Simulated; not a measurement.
**A computed series for CsSnBr3: pressure series**

Start from CsSnBr3 in the cubic perovskite structure (space group Pm-3m, No. 221; a = 5.8962 Å).

Cell and atoms are relaxed at each pressure.

The values are results of Kohn–Sham DFT with the PBE functional, run with PAW and 420 eV plane waves, scalar-relativistic without spin-orbit coupling, earlier PAW set, not measurements.

```json
[
 {"change": "base", "volume per atom": "41.00 Å³", "band gap": "0.65 eV"},
 {"change": "pressure −2 GPa", "volume per atom": "47.29 Å³", "band gap": "1.24 eV"},
 {"change": "pressure −1 GPa", "volume per atom": "43.49 Å³", "band gap": "?"},
 {"change": "pressure 0.9 GPa", "volume per atom": "39.30 Å³", "band gap": "0.44 eV"},
 {"change": "pressure 2.1 GPa", "volume per atom": "?", "band gap": "?"},
 {"change": "pressure 4.5 GPa", "volume per atom": "34.85 Å³", "band gap": "zero"},
 {"change": "pressure 9 GPa", "volume per atom": "31.62 Å³", "band gap": "zero"},
 {"change": "pressure 15 GPa", "volume per atom": "28.84 Å³", "band gap": "zero"},
 {"change": "pressure 22.5 GPa", "volume per atom": "26.43 Å³", "band gap": "zero"},
 {"change": "pressure 30 GPa", "volume per atom": "?", "band gap": "zero"}
]
```

### Question
Complete the table.

### Answer

- pressure −1 GPa, band gap: 0.92 eV
- pressure 2.1 GPa, volume per atom: 37.50 Å³
- pressure 2.1 GPa, band gap: 0.17 eV
- pressure 30 GPa, volume per atom: 24.76 Å³

The mesh was chosen for an insulator and is coarse for the gapless case. Load acts through the strain it causes; cell and atoms are relaxed under it. No phonon test of stability was made. Competing high-pressure phases were not computed. All final runs are without spin polarisation. Many cubic perovskites are stable only at high temperature; tilts and polar distortions were not tested. A zero or small gap of CsSnBr3 under pressure 2.1 GPa, CsSnBr3 under pressure 4.5 GPa, CsSnBr3 under pressure 9 GPa and CsSnBr3 under pressure 15 GPa can be the functional's error rather than a property of the material.
